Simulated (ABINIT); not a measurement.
# ABINIT run on MgS (Fm-3m, 2 atoms in the cell): self-consistent single point

Method of the run: PBE, norm-conserving pseudopotentials (PseudoDojo nc-sr-05 PBE standard) (plane waves; ABINIT).

This input was run:

```
# MgS, PseudoDojo nc-sr-05 PBE standard
pp_dirpath "./"
pseudos "Mg.upf, S.upf"
acell 3*1.0
rprim
        -0.0000000000    4.8315364821    4.8315364821
         4.8315364821    0.0000000000    4.8315364821
         4.8315364821    4.8315364821    0.0000000000
natom 2
ntypat 2
znucl 12 16
typat 1 2
xred
         0.0000000000    0.0000000000    0.0000000000
         0.5000000000    0.5000000000    0.5000000000
ecut 42
ixc 11
occopt 7
tsmear 0.05 eV
nband 13
kptopt 1
ngkpt 9 9 9
nshiftk 1
shiftk 0 0 0
nstep 60
toldfe 1.0e-09
prtwf 0
prtden 0
prtvol 1
enunit 1
```

Output (repeated stretches shortened):

```
 Symmetries : space group Fm -3 m (#225); Bravais cF (face-center cubic)

 -outvars: echo values of preprocessed input variables --------
            acell      1.0000000000E+00  1.0000000000E+00  1.0000000000E+00 Bohr
             ecut      4.20000000E+01 Hartree
           enunit           1
              ixc          11
         kptrlatt        9    0    0      0    9    0      0    0    9
          kptrlen      6.14954198E+01
            natom           2
            nband          13
            ngfft          40      40      40
             nkpt          35
            nstep          60
             nsym          48
           ntypat           2
           occopt           7
            rprim     -0.0000000000E+00  4.8315364821E+00  4.8315364821E+00
                       4.8315364821E+00  0.0000000000E+00  4.8315364821E+00
                       4.8315364821E+00  4.8315364821E+00  0.0000000000E+00
          spgroup         225
           toldfe      1.00000000E-09 Hartree
           tsmear      1.83746627E-03 Hartree
            typat      1  2
             xred      0.0000000000E+00  0.0000000000E+00  0.0000000000E+00
                       5.0000000000E-01  5.0000000000E-01  5.0000000000E-01
            znucl       12.00000   16.00000

== DATASET  1 ==================================================================

 Exchange-correlation functional for the present dataset will be:
  GGA: Perdew-Burke-Ernzerhof functional - ixc=11
 Citation for XC functional:
  J.P.Perdew, K.Burke, M.Ernzerhof, PRL 77, 3865 (1996)

 Real(R)+Recip(G) space primitive vectors, cartesian coordinates (Bohr,Bohr^-1):
 R(1)=  0.0000000  4.8315365  4.8315365  G(1)= -0.1034867  0.1034867  0.1034867
 R(2)=  4.8315365  0.0000000  4.8315365  G(2)=  0.1034867 -0.1034867  0.1034867
 R(3)=  4.8315365  4.8315365  0.0000000  G(3)=  0.1034867  0.1034867 -0.1034867
 Unit cell volume ucvol=  2.2557231E+02 bohr^3
 Angles (23,13,12)=  6.00000000E+01  6.00000000E+01  6.00000000E+01 degrees

 getcut: wavevector=  0.0000  0.0000  0.0000  ngfft=  40  40  40
         ecut(hartree)=     42.000   => boxcut(ratio)=   2.00664

12 -101130 1 -1 1510                          pspcod,pspxc,lmax,lloc,mmax
     nproj     2     2     0

12 -101130 2 -1 1148                          pspcod,pspxc,lmax,lloc,mmax
     nproj     2     2     2

   2.92323942E+02                                ecore*ucvol(ha*bohr**3)

_setup2: Arith. and geom. avg. npw (full set) are    2933.700    2933.682

--- !BeginCycle
solver: {iscf: 7, nstep: 60, nline: 4, wfoptalg: 0, }
tolerances: {toldfe: 1.00E-09, }
...

     iter   Etot(hartree)      deltaE(h)  residm     vres2
 ETOT  1  -70.467153553422    -7.047E+01 5.693E-02 1.327E+02
 ETOT  2  -70.503116649711    -3.596E-02 8.646E-03 7.517E+00
 ETOT  3  -70.503971823544    -8.552E-04 5.523E-03 1.430E-01
 ETOT  4  -70.503978439011    -6.615E-06 8.634E-04 3.244E-03
 ETOT  5  -70.503978575121    -1.361E-07 4.975E-04 5.165E-05
 ETOT  6  -70.503978584815    -9.694E-09 2.542E-04 2.166E-06
 ETOT  7  -70.503978585135    -3.208E-10 2.047E-04 4.945E-08
 ETOT  8  -70.503978585135     6.821E-13 8.788E-05 8.643E-10

 At SCF step    8, etot is converged :
  for the second time, diff in etot=  6.821E-13 < toldfe=  1.000E-09

 Cartesian components of stress tensor (hartree/bohr^3)
  sigma(1 1)= -1.96434487E-04  sigma(3 2)=  0.00000000E+00
  sigma(2 2)= -1.96434487E-04  sigma(3 1)=  0.00000000E+00
  sigma(3 3)= -1.96434487E-04  sigma(2 1)=  0.00000000E+00

 ----iterations are completed or convergence reached----

 reduced coordinates (array xred) for    2 atoms
       0.000000000000      0.000000000000      0.000000000000
       0.500000000000      0.500000000000      0.500000000000
 cartesian forces (eV/Angstrom) at end:
    1     -0.00000000000000    -0.00000000000000    -0.00000000000000
    2     -0.00000000000000    -0.00000000000000    -0.00000000000000
 frms,max,avg= 0.0000000E+00 0.0000000E+00   0.000E+00  0.000E+00  0.000E+00 e/A
 length scales=  1.000000000000  1.000000000000  1.000000000000 bohr
              =  0.529177208590  0.529177208590  0.529177208590 angstroms
 Fermi (or HOMO) energy (eV) =   5.14733   Average Vxc (eV)= -10.13875
 Eigenvalues (   eV  ) for nkpt=  35  k points:
 kpt#   1, nband= 13, wtk=  0.00137, kpt=  0.0000  0.0000  0.0000 (reduced coord)
 -69.88775  -36.64871  -36.64871  -36.64871   -8.19036    4.78095    4.78095    4.78095
   8.91888   12.69725   12.69725   12.69725   15.15746
 prteigrs : prtvol=0 or 1, do not print more k-points.

--- !EnergyTerms
comment             : Components of total free energy in Hartree
kinetic             :  3.79527346210178E+01
hartree             :  2.18925372638391E+01
xc                  : -1.11646405322073E+01
Ewald energy        : -3.90305025666139E+01
psp_core            :  1.29592122233041E+00
local_psp           : -6.49000393746798E+01
non_local_psp       : -1.65499892188209E+01
internal            : -7.05039785851347E+01
'-kT*entropy'       : -1.04234063660016E-18
total_energy        : -7.05039785851347E+01
total_energy_eV     : -1.91851082493732E+03
band_energy         : -1.31710613195097E+01
...

-Cartesian components of stress tensor (GPa)         [Pressure=  5.7793E+00 GPa]
- sigma(1 1)= -5.77930115E+00  sigma(3 2)=  0.00000000E+00
- sigma(2 2)= -5.77930115E+00  sigma(3 1)=  0.00000000E+00
- sigma(3 3)= -5.77930115E+00  sigma(2 1)=  0.00000000E+00

 Calculation completed.
```

The run converged in 8 iterations.

The starting cell comes from a database of computed structures (which also holds hypothetical and non-ambient phases and stackings), without a prior relaxation at this level. Its lattice was rescaled by a random factor within 2.5 % of one. With a pressure of about 6 GPa the cell is away from its equilibrium volume at this level.

Cost on one core of a shared machine: roughly 50 s.
